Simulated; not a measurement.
The parent structure is InN in the zinc blende structure (space group F-43m, No. 216).

Space group F-43m (No. 216); a = b = c = 4.9992 Å, α = β = γ = 90.00°

```
atom  site  symmetry       x       y       z
----  ----  --------  ------  ------  ------
N       4c      -43m  0.2500  0.2500  0.2500
In      4a      -43m  0.0000  0.0000  0.0000
```
(The calculation used a cell of 2 atoms; values per cell refer to that cell.)

Computed with r2SCAN/PAW, scalar-relativistic without spin-orbit coupling.

Before the change:

```
Item                Value
---------------  --------
Volume per atom  15.62 Å³
```

One thing is altered: full substitution In → Ga; the structure is relaxed again.

Tabulated Pauling electronegativity and covalent radius: In 1.78, 1.42 Å; Ga 1.81, 1.22 Å.

Task: What happens to the electron mass and volume per atom?

Result: The electron mass is 0.17 mₑ (at Γ); the volume per atom drops by 4.243 Å³, from 15.62 Å³ to 11.37 Å³.

The levels and masses belong to the bands next to the band gap. Masses are band curvatures over ±0.01 Å⁻¹ around the edge. Whether these cells are dynamically stable was not tested. The final runs are not spin-polarised. This is not the structure that GaN has at room temperature and ambient pressure. This is not the structure that InN has at room temperature and ambient pressure.
